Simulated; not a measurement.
Starting geometry of a relaxation of a model of amorphous Si79 on silicon (001), as a machine-learned potential (CHGNet) left it. It is a model cell: composition and starting density were chosen by hand.

```yaml
crystal:
  lattice:
    - [10.94000, 0.00000, 0.00000]
    - [0.00000, 10.94000, 0.00000]
    - [0.00000, 0.00000, 25.83577]
  atoms:
    - { symbol: Si, position: [0.12147, 0.11291, 0.00845] }
    - { symbol: Si, position: [0.37739, 0.35965, 0.01043] }
    - { symbol: Si, position: [0.12475, 0.61397, 0.00810] }
    - { symbol: Si, position: [0.38219, 0.86682, 0.01086] }
    - { symbol: Si, position: [0.63105, 0.11274, 0.00701] }
    - { symbol: Si, position: [0.87928, 0.36634, 0.00344] }
    - { symbol: Si, position: [0.61244, 0.61041, 0.01015] }
    - { symbol: Si, position: [0.87414, 0.87039, 0.01148] }
    - { symbol: Si, position: [0.00045, 0.24263, 0.06062] }
    - { symbol: Si, position: [0.25239, 0.99282, 0.06203] }
    - { symbol: Si, position: [0.00007, 0.73979, 0.06161] }
    - { symbol: Si, position: [0.25080, 0.48927, 0.06174] }
    - { symbol: Si, position: [0.50481, 0.23739, 0.06175] }
    - { symbol: Si, position: [0.75387, 0.99639, 0.06438] }
    - { symbol: Si, position: [0.49733, 0.73797, 0.06520] }
    - { symbol: Si, position: [0.75167, 0.49055, 0.05972] }
    - { symbol: Si, position: [0.12572, 0.36583, 0.11455] }
    - { symbol: Si, position: [0.37767, 0.11679, 0.11524] }
    - { symbol: Si, position: [0.12677, 0.86607, 0.11498] }
    - { symbol: Si, position: [0.37350, 0.61360, 0.11643] }
    - { symbol: Si, position: [0.62811, 0.36606, 0.11432] }
    - { symbol: Si, position: [0.87860, 0.12009, 0.11620] }
    - { symbol: Si, position: [0.62751, 0.86732, 0.11636] }
    - { symbol: Si, position: [0.87517, 0.61548, 0.11433] }
    - { symbol: Si, position: [0.00323, 0.99215, 0.16819] }
    - { symbol: Si, position: [0.25205, 0.24241, 0.16783] }
    - { symbol: Si, position: [0.00096, 0.49154, 0.16763] }
    - { symbol: Si, position: [0.25118, 0.74189, 0.16850] }
    - { symbol: Si, position: [0.50252, 0.99339, 0.16852] }
    - { symbol: Si, position: [0.75223, 0.24398, 0.16861] }
    - { symbol: Si, position: [0.50277, 0.49102, 0.16835] }
    - { symbol: Si, position: [0.75341, 0.74155, 0.16836] }
    - { symbol: Si, position: [0.12677, 0.11766, 0.22114] }
    - { symbol: Si, position: [0.37653, 0.36753, 0.22092] }
    - { symbol: Si, position: [0.12633, 0.61586, 0.22083] }
    - { symbol: Si, position: [0.37796, 0.86842, 0.22091] }
    - { symbol: Si, position: [0.62647, 0.11939, 0.22146] }
    - { symbol: Si, position: [0.87593, 0.36874, 0.22176] }
    - { symbol: Si, position: [0.62921, 0.61710, 0.22143] }
    - { symbol: Si, position: [0.87883, 0.86664, 0.22141] }
    - { symbol: Si, position: [0.99989, 0.24233, 0.27409] }
    - { symbol: Si, position: [0.25328, 0.99365, 0.27394] }
    - { symbol: Si, position: [0.00370, 0.73914, 0.27473] }
    - { symbol: Si, position: [0.25106, 0.49183, 0.27388] }
    - { symbol: Si, position: [0.50128, 0.24616, 0.27476] }
    - { symbol: Si, position: [0.75273, 0.99385, 0.27327] }
    - { symbol: Si, position: [0.50617, 0.74514, 0.27346] }
    - { symbol: Si, position: [0.75279, 0.49399, 0.27619] }
    - { symbol: Si, position: [0.12295, 0.36630, 0.32735] }
    - { symbol: Si, position: [0.37224, 0.12504, 0.32732] }
    - { symbol: Si, position: [0.13528, 0.86002, 0.32638] }
    - { symbol: Si, position: [0.38247, 0.61783, 0.32468] }
    - { symbol: Si, position: [0.62399, 0.37148, 0.32928] }
    - { symbol: Si, position: [0.87383, 0.11827, 0.32705] }
    - { symbol: Si, position: [0.63059, 0.87108, 0.32696] }
    - { symbol: Si, position: [0.88091, 0.61528, 0.33014] }
    - { symbol: Si, position: [0.00676, 0.98788, 0.37422] }
    - { symbol: Si, position: [0.24586, 0.25040, 0.38431] }
    - { symbol: Si, position: [0.00379, 0.48445, 0.38501] }
    - { symbol: Si, position: [0.26664, 0.73634, 0.38192] }
    - { symbol: Si, position: [0.50192, 0.00007, 0.37618] }
    - { symbol: Si, position: [0.74517, 0.24308, 0.38192] }
    - { symbol: Si, position: [0.48875, 0.49009, 0.38102] }
    - { symbol: Si, position: [0.75688, 0.74690, 0.38065] }
    - { symbol: Si, position: [0.17876, 0.61595, 0.52256] }
    - { symbol: Si, position: [0.90973, 0.40531, 0.60207] }
    - { symbol: Si, position: [0.96430, 0.68635, 0.72723] }
    - { symbol: Si, position: [0.42283, 0.12895, 0.86040] }
    - { symbol: Si, position: [0.10950, 0.68334, 0.65808] }
    - { symbol: Si, position: [0.24053, 0.75918, 0.96303] }
    - { symbol: Si, position: [0.63748, 0.38295, 0.90116] }
    - { symbol: Si, position: [0.89229, 0.86255, 0.42839] }
    - { symbol: Si, position: [0.42232, 0.46111, 0.80773] }
    - { symbol: Si, position: [0.81474, 0.04225, 0.63458] }
    - { symbol: Si, position: [0.99318, 0.99129, 0.95506] }
    - { symbol: Si, position: [0.99312, 0.15634, 0.64791] }
    - { symbol: Si, position: [0.75129, 0.24036, 0.95170] }
    - { symbol: Si, position: [0.16905, 0.58075, 0.43156] }
    - { symbol: Si, position: [0.19708, 0.95908, 0.74755] }
    - { symbol: Si, position: [0.12488, 0.10571, 0.43174] }
    - { symbol: Si, position: [0.07901, 0.77704, 0.86030] }
    - { symbol: Si, position: [0.10131, 0.40169, 0.75449] }
    - { symbol: Si, position: [0.86403, 0.99635, 0.49745] }
    - { symbol: Si, position: [0.63717, 0.38548, 0.68924] }
    - { symbol: Si, position: [0.30224, 0.45853, 0.73289] }
    - { symbol: Si, position: [0.33267, 0.17037, 0.63552] }
    - { symbol: Si, position: [0.46035, 0.15112, 0.75987] }
    - { symbol: Si, position: [0.88446, 0.34578, 0.43572] }
    - { symbol: Si, position: [0.48305, 0.02044, 0.62452] }
    - { symbol: Si, position: [0.24495, 0.82432, 0.54447] }
    - { symbol: Si, position: [0.65110, 0.13279, 0.58895] }
    - { symbol: Si, position: [0.47631, 0.64508, 0.62971] }
    - { symbol: Si, position: [0.91371, 0.90853, 0.57777] }
    - { symbol: Si, position: [0.10804, 0.25907, 0.82232] }
    - { symbol: Si, position: [0.42911, 0.30354, 0.69760] }
    - { symbol: Si, position: [0.11263, 0.87479, 0.61171] }
    - { symbol: Si, position: [0.01550, 0.48776, 0.94814] }
    - { symbol: Si, position: [0.78274, 0.72753, 0.68214] }
    - { symbol: Si, position: [0.43999, 0.78359, 0.82544] }
    - { symbol: Si, position: [0.73723, 0.93252, 0.70626] }
    - { symbol: Si, position: [0.56189, 0.61815, 0.79201] }
    - { symbol: Si, position: [0.84158, 0.71264, 0.59315] }
    - { symbol: Si, position: [0.85950, 0.10095, 0.89924] }
    - { symbol: Si, position: [0.02534, 0.85414, 0.77861] }
    - { symbol: Si, position: [0.37824, 0.15013, 0.49891] }
    - { symbol: Si, position: [0.48823, 0.48077, 0.95227] }
    - { symbol: Si, position: [0.95119, 0.60967, 0.87504] }
    - { symbol: Si, position: [0.32997, 0.41919, 0.43471] }
    - { symbol: Si, position: [0.65511, 0.03685, 0.50611] }
    - { symbol: Si, position: [0.68023, 0.35368, 0.60152] }
    - { symbol: Si, position: [0.25937, 0.97873, 0.47934] }
    - { symbol: Si, position: [0.55198, 0.93404, 0.96192] }
    - { symbol: Si, position: [0.74976, 0.93841, 0.85593] }
    - { symbol: Si, position: [0.61576, 0.60030, 0.70017] }
    - { symbol: Si, position: [0.25452, 0.23231, 0.95877] }
    - { symbol: Si, position: [0.90434, 0.18243, 0.81563] }
    - { symbol: Si, position: [0.97146, 0.18601, 0.48617] }
    - { symbol: Si, position: [0.31152, 0.64952, 0.68818] }
    - { symbol: Si, position: [0.52236, 0.96962, 0.71140] }
    - { symbol: Si, position: [0.53706, 0.94868, 0.87012] }
    - { symbol: Si, position: [0.85543, 0.98759, 0.77973] }
    - { symbol: Si, position: [0.26101, 0.11596, 0.80153] }
    - { symbol: Si, position: [0.39711, 0.86759, 0.43075] }
    - { symbol: Si, position: [0.16863, 0.04257, 0.66442] }
    - { symbol: Si, position: [0.27823, 0.71269, 0.87771] }
    - { symbol: Si, position: [0.36837, 0.83005, 0.74188] }
    - { symbol: Si, position: [0.92269, 0.52386, 0.78637] }
    - { symbol: Si, position: [0.96165, 0.34169, 0.68907] }
    - { symbol: Si, position: [0.33647, 0.45322, 0.52668] }
    - { symbol: Si, position: [0.26288, 0.26718, 0.56002] }
    - { symbol: Si, position: [0.04417, 0.25399, 0.56650] }
    - { symbol: Si, position: [0.59115, 0.14356, 0.43265] }
    - { symbol: Si, position: [0.77861, 0.73517, 0.88764] }
    - { symbol: Si, position: [0.71856, 0.55011, 0.84782] }
    - { symbol: Si, position: [0.01756, 0.58761, 0.58464] }
    - { symbol: Si, position: [0.52645, 0.49125, 0.56808] }
    - { symbol: Si, position: [0.15981, 0.36683, 0.90149] }
    - { symbol: Si, position: [0.54345, 0.28980, 0.83020] }
    - { symbol: Si, position: [0.81111, 0.34710, 0.75320] }
    - { symbol: Si, position: [0.32417, 0.50501, 0.88599] }
    - { symbol: Si, position: [0.54370, 0.84550, 0.49951] }
    - { symbol: Si, position: [0.44404, 0.82938, 0.57998] }
    - { symbol: Si, position: [0.70797, 0.77556, 0.96989] }
```

Level of theory: PBE, scalar-relativistic without spin-orbit coupling (plane waves to 420 eV, PAW). Sampling: the zone centre alone; Fermi-Dirac width 0.05 eV; no spin polarisation. One k-point is coarse where levels lie close to the Fermi energy, as here: forces can move by some tenths of an eV/Å on a denser mesh. The cell may change along c alone.

Cut-offs for bonds: Si-Si 2.66 Å.

Task: What does the relaxation do?

Result: The energy falls by 28 meV/atom in 23 steps, and the largest force component goes from 1.18 to 0.023 eV/Å. The calculation finished and met its thresholds. The volume changes by -2.1 %, to 3026.7 Å³ (the energy change holds a step of up to some meV/atom where a fresh plane-wave basis is taken at the new cell). Stress components of up to 1.0 GPa stay. Mean coordination at one set of cut-offs (metal atoms count anions alone where O, N, F or Cl are present; crystal and film together): Si 3.90 to 3.93. A later run seeded with moments lost them.

Task: Which 12 atoms move most, and how (Å, apart from the cell's own change and a common shift)?

Result: 
```tsv
atom	dx	dy	dz
Si139	0.17	0.54	0.75
Si84	-0.56	0.33	-0.67
Si127	0.61	0.30	0.20
Si70	0.49	-0.48	-0.03
Si68	-0.41	-0.05	0.51
Si81	-0.06	0.49	0.34
Si102	-0.40	0.18	-0.28
Si138	-0.45	-0.16	0.15
Si110	0.13	0.21	-0.42
Si128	-0.36	0.26	0.16
Si72	-0.37	0.16	-0.16
Si64	-0.25	-0.32	0.13
```
